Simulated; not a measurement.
rock salt MgO, (001) cell, on its own PBE lattice.

```
CELL_PARAMETERS angstrom
      3.00776     0.00000     0.00000
      0.00000     3.00776     0.00000
      0.00000     0.00000     4.25361
ATOMIC_POSITIONS crystal
  Mg 0.00000 0.00000 0.00000
  O  0.50000 0.50000 0.00000
  Mg 0.50000 0.50000 0.50000
  O  0.00000 0.00000 0.50000
```

Levels used, each named beside its values: PBE (plane waves to 420 eV, PAW); r2SCAN (plane waves to 500 eV, PAW); PBE with spin-orbit coupling (plane waves to 420 eV, PAW); HSE06 (plane waves to 420 eV, PAW); HSE06 with spin-orbit coupling (plane waves to 420 eV, PAW). Geometries and values that name no level are of the first. Values not marked SOC have no spin–orbit coupling; PBE gaps are too small against experiment. Its k-point mesh 10×10×7, Fermi–Dirac width 0.01 eV. HSE06 ran on meshes of its own (7×7×5, 6×6×4); its edges and gaps are taken over the mesh and over extra points off it, mostly where PBE has its edges.

All levels ran on one geometry.

| level | mesh | gap (eV) | valence edge over the mean potential (eV) | conduction edge (eV) |
|---|---|---|---|---|
| PBE | 10×10×7 | 4.46 | 4.88 | 9.34 |
| r2SCAN | 10×10×7 | 5.34 | 4.47 | 9.80 |
| HSE06 | 7×7×5 | 6.17 | 3.64 | 9.81 |
| PBE+SOC | 10×10×7 | 4.45 | 4.89 | 9.34 |
| HSE06+SOC | 6×6×4 | 6.16 | 3.65 | 9.81 |
